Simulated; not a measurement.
The parent structure is BaS in the rock salt structure (space group Fm-3m, No. 225; a = 6.4288 Å). Axes: x, y, z lie along the cube axes.

Level of theory: PBE, spin-orbit coupling left out.

Modification: an isotropic linear strain of −3.00 %; the atoms relax in the strained cell.

Task: Predict the stress tensor and what it implies for the stiffness.

Result: Stress of the strained cell less that of the base (GPa, compression positive):
```
   4.67    0.00    0.00
   0.00    4.67    0.00
   0.00    0.00    4.67
```

Then B = −ΔP/(ΔV/V₀) with ΔV/V₀ = -0.0873 gives secant stiffness values (nonlinear terms included at this strain): B ≈ 54 GPa.

As a check, the harmonic strain energy −½ V₀ Δσ:ε is 44 meV/atom; the computed energy rise is 39 meV/atom.

No phonon test of stability was made.
